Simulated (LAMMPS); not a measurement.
Dislocation glide with the stress varied; first case: a periodic row of edge dislocations in Cu (fcc), 140 Å apart on the (111) plane, under a shear stress of 50 MPa at 300 K (19620 atoms).

Computed with classical MD, pair style eam/alloy, file CuNi.eam.alloy; code LAMMPS.

```tsv
stress (MPa)	speed	drag
50	870 ± 22 m/s	1.5e-5 Pa s
100	1361 ± 4 m/s	1.9e-5 Pa s
200	1482 ± 5 m/s	3.5e-5 Pa s
```

Caution: at such speeds drag grows with speed, so τ b / v is not the low-speed coefficient.

The ± values are statistical; the model's systematic error is not in them.
